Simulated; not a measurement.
Given:

```
Mg2Ge
1.0
   -0.03650     3.15733     3.19251
    3.15733    -0.03650     3.19251
    3.12083     3.12083     0.00000
Mg Ge
2 1
Direct
  0.74874   0.74874   0.75126
  0.25126   0.25126   0.24874
  0.00000   0.00000   0.00000
```

Method: PBEsol with spin-orbit coupling, rigid bands (plane waves, PAW). Condition of this run: uniaxial stress along [110] of 2 GPa (compression positive) (the target of the relaxation). How the cell was made: cell and atoms relaxed with PBEsol, then loaded as said.

Is this a good metal at this level?

No. No gap shows, but r2SCAN opens one on the same cell, so the missing gap may be the functional's error (that test had no spin-orbit coupling). N(E_F) = 0.066 states/eV a cell at 300 K and the Drude plasma energy along the best axis is 0.44 eV, several times under that of a simple or noble metal.
